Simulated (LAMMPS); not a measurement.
One boundary with several potentials: a symmetric tilt boundary about [1-10] in C (diamond structure), boundary plane (114) of one grain on (-1-14) of the other, Σ9.

Interatomic potentials used:
- MEAM SiC.meam: classical force field (static), pair style meam, file SiC.meam (LAMMPS)
- SiC.gw: classical force field (static), pair style gw, file SiC.gw (LAMMPS)
- SiC_1994.tersoff: classical force field (static), pair style tersoff, file SiC_1994.tersoff (LAMMPS); Tersoff, Phys Rev B, 49, 16349 (1994)

| potential | energy | excess volume | lattice constant |
|---|---|---|---|
| MEAM SiC.meam | 6.01 J/m² | 0.30 Å | 3.567 Å |
| SiC.gw | 1.34 J/m² | 0.17 Å | 3.861 Å |
| SiC_1994.tersoff | 6.13 J/m² | 0.23 Å | 3.556 Å |

Caution: the potential MEAM SiC.meam is made for SiC, not for the elements.

Caution: with each potential only one start reached the lowest energy, so a lower structure may have been missed, and the small difference between the MEAM and Tersoff energies may not be real.

Caution: the potential SiC.gw is made for SiC, not for the elements. Its lattice constant is far too long for diamond, so its low boundary energy should not be taken as that of real diamond.
